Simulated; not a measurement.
Terminations of the (100) surface of rock-salt TaC, measured from the surface 'clean 1x1'. Atoms come from or go to: Al: fcc Al, C: graphite, Cr: bcc Cr, antiferromagnetic, Hf: hcp Hf, Mg: hcp Mg, O: ½ O2(g), Ru: hcp Ru, Ta: bcc Ta, Ti: hcp Ti, W: bcc W. ΔE is the energy of forming the row's surface from that one (negative: more stable at these reservoirs); the vacuum level's shift is aligned on the shared bottom. No zero-point or thermal terms. These are constructed structures in small cells; real faces may alloy, dewet or reconstruct in larger ones, and not all known structures of the face are among them. Slabs of about 14 Å with all that they carry, Fermi-Dirac smearing of 0.1 eV. Bottom of the slabs: a bare face, its two planes held. Relaxed from the named starts with such symmetry as they have, on meshes of like density; energies extrapolated to zero smearing; no spin-orbit coupling, no U. Spin-polarised runs, if any, are marked in brackets, and their order is one that fits the cell; the others ran without spin. A dash marks a value that is undefined for that row (no clear gap, or no work function of a gapped slab) or was not read reliably on its mesh.

Method: PBE (plane waves to 420 eV, PAW).

| surface | atoms added per 1x1 | ΔE per 1x1 (eV) | shift of the vacuum level (eV) | work function (eV) |
|---|---|---|---|---|
| W on all Ta sites of the second plane | -1 Ta, +1 W | 1.70 | 0.20 | 3.90 |
| a layer of Ru, one atom over each C | +1 Ru | (withheld) | 0.05 | 3.75 |
| Ti on all Ta sites of the second plane | -1 Ta, +1 Ti | -0.87 | -0.05 | 3.64 |
| top plane replaced by CrO [spin, 3.6 μB a cell] | -1 C, +1 Cr, +1 O, -1 Ta | (withheld) | -0.57 | 3.13 |
| Cr on all Ta sites of the second plane [spin, 2.2 μB a cell] | +1 Cr, -1 Ta | (withheld) | 0.14 | 3.86 |
| Al on half the Ta sites of the top plane, c(2x2) | +0.5 Al, -0.5 Ta | (withheld) | 0.38 | 4.09 |
| Hf on half the Ta sites of the top plane, c(2x2) | +0.5 Hf, -0.5 Ta | (withheld) | -0.34 | 3.37 |
| Mg on all Ta sites of the top plane | +1 Mg, -1 Ta | 2.55 | 0.40 | 4.14 |
| top plane replaced by RuO | -1 C, +1 O, +1 Ru, -1 Ta | 0.59 | -0.01 | 3.72 |
| a layer of W, one atom over each C | +1 W | 1.95 | 0.56 | 4.25 |

### Question
Fill in the missing entries.

### Answer

- a layer of Ru, one atom over each C, ΔE per 1x1 (eV): 1.13
- top plane replaced by CrO [spin, 3.6 μB a cell], ΔE per 1x1 (eV): -1.48
- Cr on all Ta sites of the second plane [spin, 2.2 μB a cell], ΔE per 1x1 (eV): 1.36
- Al on half the Ta sites of the top plane, c(2x2), ΔE per 1x1 (eV): 1.06
- Hf on half the Ta sites of the top plane, c(2x2), ΔE per 1x1 (eV): -0.36
